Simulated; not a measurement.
Partial pair distribution functions of a relaxed model of amorphous Ge15Te60, broadened by 0.06 Å; density 6.62 g/cm³. Method: PBE-D3(BJ), scalar-relativistic without spin-orbit coupling, PAW (unnamed code default set, large-core Te) (plane waves to 420 eV).

The cell was made by melting and quenching with the CHGNet potential and then relaxed with DFT. The hot cell started wider than the set density and was brought back towards it in steps. It is the lowest in DFT energy of 4 quenches. It is a model cell: composition and starting density were chosen by hand, and all elements were melted together. The geometry includes D3(BJ) dispersion. Its density started from a set value of 5.80 and ended at 6.62 g/cm³. The quench (nominally 42 K/ps over its main leg) was far faster than any real one, so the model tends to hold more defects than a real film. Values belong to this one cell and scatter from quench to quench. Volume and shape were free in the relaxation. Stress components on the final sampling reach 1.9 GPa. On a 2×2×2 Γ-centred mesh force components of up to 0.46 eV/Å stay, since the relaxation ran on the zone centre alone.

| r (Å) | g Te-Te | g Ge-Te | g Ge-Ge |
|---|---|---|---|
| 2.45 | 0.00 | 0.01 | 0.00 |
| 2.55 | 0.00 | 0.34 | 0.00 |
| 2.65 | 0.03 | 2.22 | 0.00 |
| 2.75 | 0.20 | 4.25 | 0.00 |
| 2.85 | 0.73 | 4.52 | 0.00 |
| 2.95 | 1.79 | 3.14 | 0.00 |
| 3.05 | 2.28 | 1.82 | 0.00 |
| 3.15 | 1.84 | 1.03 | 0.00 |
| 3.25 | 1.70 | 1.01 | 0.01 |
| 3.35 | 1.85 | 0.69 | 0.27 |
| 3.45 | 1.51 | 0.30 | 0.88 |
| 3.55 | 0.89 | 0.48 | 0.92 |
| 3.65 | 0.79 | 0.33 | 2.71 |
| 3.75 | 0.83 | 0.44 | 2.35 |
| 3.85 | 0.81 | 0.70 | 1.60 |
| 3.95 | 1.20 | 1.13 | 0.39 |
| 4.05 | 1.38 | 1.76 | 0.26 |
| 4.15 | 1.51 | 1.42 | 0.91 |
| 4.25 | 1.57 | 1.07 | 0.73 |
| 4.35 | 1.69 | 0.99 | 1.31 |
| 4.45 | 1.39 | 0.64 | 1.67 |
| 4.55 | 1.10 | 0.75 | 1.56 |
| 4.65 | 1.00 | 1.12 | 1.00 |
| 4.75 | 0.81 | 0.96 | 0.97 |
| 4.85 | 0.90 | 0.95 | 1.69 |
| 4.95 | 0.88 | 0.72 | 0.43 |
| 5.05 | 0.71 | 0.77 | 0.09 |
| 5.15 | 0.69 | 0.84 | 0.68 |
| 5.25 | 0.70 | 0.70 | 0.58 |
| 5.35 | 0.49 | 0.85 | 0.98 |
| 5.45 | 0.42 | 0.90 | 0.48 |
| 5.55 | 0.50 | 1.18 | 0.76 |
| 5.65 | 0.83 | 1.25 | 0.97 |
| 5.75 | 0.93 | 0.94 | 0.70 |
| 5.85 | 1.00 | 0.79 | 0.91 |
| 5.95 | 1.00 | 1.18 | 1.62 |

Within 3.31 Å each Te has 2.87 Te neighbours on average.
